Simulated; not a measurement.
A self-consistent single point of LaC2 (Imm2, 3 atoms in the cell) with the unnamed code.

Level of theory: PBEsol, default PAW files made with PBE (plane waves; the unnamed code).

The change in words: lattice scaled by 0.98; kpoints.mp_grid.grid: 11 11 11 → 5 5 5; scf.occupations.width: 0.0073 Ry → 0.0037 Ry. Reference geometry:
```
CELL_PARAMETERS angstrom
     -2.00510     2.44235     2.72873
      2.00510    -2.44235     2.72873
      2.00510     2.44235    -2.72873
ATOMIC_POSITIONS crystal
  La 0.00916 0.00916 0.00000
  C  0.63322 0.50000 0.13322
  C  0.36678 0.50000 0.86678
```

Reference input (self-consistent single point, DFT, PBEsol, plane waves, default PAW files made with PBE): basis.ecutwfc = 30.9 Ry; kpoints.mp_grid.grid = 11 11 11; hamiltonian.xc = pbesol; hamiltonian.pseudopotentials = {kind: paw} (the program's default PAW files); scf.occupations.method = gaussian; scf.occupations.width = 0.0073 Ry. This run's input differs from it in these lines:

Unnamed-code input:
```diff
@@ -3,5 +3,5 @@
   lattice:
-    - [-2.00510200, 2.44235000, 2.72872700]
-    - [2.00510200, -2.44235000, 2.72872700]
-    - [2.00510200, 2.44235000, -2.72872700]
+    - [-1.96500000, 2.39350300, 2.67415200]
+    - [1.96500000, -2.39350300, 2.67415200]
+    - [1.96500000, 2.39350300, -2.67415200]
   atoms:
@@ -13,3 +13,3 @@
 kpoints:
-  mp_grid: { grid: [11, 11, 11] }
+  mp_grid: { grid: [5, 5, 5] }
 hamiltonian:
@@ -18,3 +18,3 @@
 scf:
-  occupations: { method: gaussian, width: 0.0073 Ry }
+  occupations: { method: gaussian, width: 0.0037 Ry }
 output:
```

The program printed (abridged):

```
SCF iter   1: F=—  HF=-6654.848007 eV  |F-HF|=—  |Δ(HF+E_count)|=         —  Δρ=6.58e-3  dr2=2.48e-2  ethr=1.77e-3  ⟨swp⟩=4.3  Hψ=1807  notcnv=0
all-band conjugate gradients solve this SCF's bands
preconditioner: auto → none
SCF iter   2: F=—  HF=-6654.841267 eV  |F-HF|=—  |Δ(HF+E_count)|=   6.74e-3  Δρ=2.35e-3  dr2=3.35e-3  ethr=1.30e-4  ⟨swp⟩=2.3  Hψ=861  notcnv=0  defer=12
SCF iter   3: F=—  HF=-6654.840957 eV  |F-HF|=—  |Δ(HF+E_count)|=   3.10e-4  Δρ=1.32e-3  dr2=9.76e-4  ethr=1.76e-5  ⟨swp⟩=2.5  Hψ=729  notcnv=0  defer=12
SCF iter   4: F=—  HF=-6654.840840 eV  |F-HF|=—  |Δ(HF+E_count)|=   1.16e-4  Δρ=3.34e-4  dr2=3.54e-5  ethr=5.14e-6  ⟨swp⟩=2.0  Hψ=594  notcnv=0  defer=12
SCF iter   5: F=—  HF=-6654.840854 eV  |F-HF|=—  |Δ(HF+E_count)|=   1.37e-5  Δρ=5.27e-5  dr2=7.37e-7  ethr=1.86e-7  ⟨swp⟩=2.3  Hψ=507  notcnv=0  defer=12
SCF iter   6: F=-6654.840854 eV  HF=-6654.840854 eV  |F-HF|=1.20e-8  |Δ(HF+E_count)|=   4.09e-7  Δρ=1.02e-5  dr2=2.55e-8  ethr=5.26e-10  ⟨swp⟩=7.9  Hψ=2050  notcnv=0
SCF 1 converged in 6 iterations: F = -6654.840854 eV  dr2 = 2.55e-8
Free energy (F): -6654.840854 eV
Internal energy: -6654.839486 eV  (E = F + TS)
E sigma→0 (E₀):  -6654.840170 eV
Entropy (-TS):   -0.001368 eV (-0.456 meV/atom)
Fermi energy:    10.650749 eV
--- Forces (eV/Å), atoms counted from 1 ---
  atom   1  La     0.00000000     0.00000000    -0.39959546
  atom   2  C      0.00000000     1.12697082     0.19981640
  atom   3  C      0.00000000    -1.12697082     0.19981640
--- Stress (GPa, compression-positive) ---
        2.178667       0.000000       0.000000
        0.000000       5.419590       0.000000
        0.000000       0.000000       1.065133
  P = ⅓ Tr σ = 2.8878 GPa (28.878 kbar)
  The stress holds the Pulay correction. Without it, at fixed plane waves, as pw.x and ABINIT print it: P = 2.6900 GPa
```

The run converged in 6 iterations. Against the reference run the free energy drops by 11.6 meV/atom, the pressure goes from -4.09 to 2.89 GPa and the largest force goes from 0.322 to 1.145 eV/Å. These differences aren't the effect of compression alone: the coarser k-mesh with narrower smearing adds a sampling error in this metal, which can be as large as the energy change itself.

The starting cell comes from a database of computed structures (which also holds hypothetical and non-ambient phases and stackings), without a prior relaxation at this level. Its lattice was rescaled by up to half a per cent. One atom was moved a little off its site on purpose. For this run, on top of that: lattice scaled by 0.98. Forces in this geometry exceed 1 eV/Å. The unnamed code's pressure includes its estimate of the finite-basis (Pulay) stress.
